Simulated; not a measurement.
Given:

End structure of a slab of composition Bi (4 atoms a cell, 5.6 Å from the lowest to the highest atom), a constructed model, named by its composition alone, at the in-plane lattice given:

```xyz
4
Lattice="4.5400 0.0000 0.0000 -2.2700 3.9318 0.0000 0.0000 0.0000 30.5000" Properties=species:S:1:pos:R:3 pbc="T T T"
Bi     2.2700     1.3106     7.9573
Bi     0.0000     0.0000     9.5820
Bi     0.0000     2.6212    11.9680
Bi     2.2700     1.3106    13.5927
```

Model: 4-atom slab, 9x9x1 mesh, Fermi-Dirac 0.1 eV, dipole correction, all atoms relaxed; start symmetry kept, larger cells not searched; no spin, no spin-orbit, no U.

Q: Give the work function of the top face at the level PBE with D3(BJ) dispersion.

A: 3.99 eV
